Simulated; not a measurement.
Input:

```
CELL_PARAMETERS angstrom
      3.96988     0.05280     0.00000
      0.05280     3.96988     0.00000
      0.00000     0.00000     3.96988
ATOMIC_POSITIONS crystal
  Ba 0.00000 0.00000 0.00000
  Ti 0.50000 0.50000 0.50000
  O  0.50000 0.00000 0.50000
  O  0.00000 0.50000 0.50000
  O  0.50000 0.50000 0.00000
```

No spin polarisation.

Method: plane-wave PAW DFT at the PBEsol level (unnamed code 420 eV), without spin-orbit coupling. k-mesh 8×8×8 (Γ-centred); smearing 0.05 eV (Fermi–Dirac).

Q: Predict the gap character and pressure.

A: Gap character: indirect, T → Γ
Pressure (mean of the normal stresses, compression positive): 0.06 GPa

The cells carry an imposed strain or load. No phonon test of stability was made. All final runs are without spin polarisation. The cell was made from BaTiO₃ in the cubic perovskite structure (space group Pm-3m, No. 221) by this change: tensor shear ε_xy = +1.33 %. Many cubic perovskites are stable only at high temperature; tilts and polar distortions were not tested. This is not the structure that BaTiO3 has at room temperature and ambient pressure.
